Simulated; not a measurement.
# H on the 1x1 (10-10) surface of wurtzite ZnO (cut with top plane O + Zn), one in a 2x1 cell, started at the site 'top Zn'

Level of theory: PBE (plane waves to 420 eV, PAW).

Slab: 33 atoms, 9.4 Å thick at the start under the adsorbate (thin: gaps and levels are the slab's own); k 3x4x1, smearing 0.01 eV, dipole-corrected; 16 atoms held, the rest relaxed; symmetry of the start imposed; spin-polarised, ending with about 1.0 μB a cell, a value that depends on the mesh; orders that need a larger cell were not tried, no spin-orbit, no U, no dispersion correction. The slab shows no gap on its mesh. At the end it is bonded to Zn. In PBE this state lies 1.66 eV over the lowest of the starts that converged ('top O').

```yaml
adsorption energy against ½ H2(g): 1.66 eV
work_function_of_the_top_face: 6.33 eV
change_of_the_step_from_the_bottom_to_the_top_vacuum_level_against_the_clean_slab: 0.59 eV
energy_released_by_relaxation: 0.31 eV
height of the binding atom over the mean of the host atoms within 0.3 Å of the top one: 1.509 Å
nearest_host_atoms_of_the_binding_atom: Zn at 1.57 Å, O at 2.91 Å, O at 2.91 Å
largest_move_of_a_host_atom: 0.46 Å
note: the adsorbate left its starting site by 1.0 Å
cost: around 30 core-minutes (rough)
```

A negative adsorption energy means that the adsorbate is more stable on the surface than in its reference.
